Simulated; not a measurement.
Energy of ZrGe (space group No. 109) less that of ZrGe (space group No. 62), by level of theory

The cell in space group No. 109 is a hypothetical one of the NbAs type; the one in No. 62 is of the FeB type. No measured value is used here.

Put these levels in order of the energy of ZrGe (space group No. 109) less that of ZrGe (space group No. 62) that they give for ZrGe, smallest first: PBE, PBE-D3(BJ), PBEsol.

PBE (386 meV/atom), PBEsol (434 meV/atom), PBE-D3(BJ) (439 meV/atom)

Each level is taken at its own relaxed cell. The program's density-functional and Hartree–Fock values are scalar-relativistic unless marked +SOC, with PAW data made under PBE.
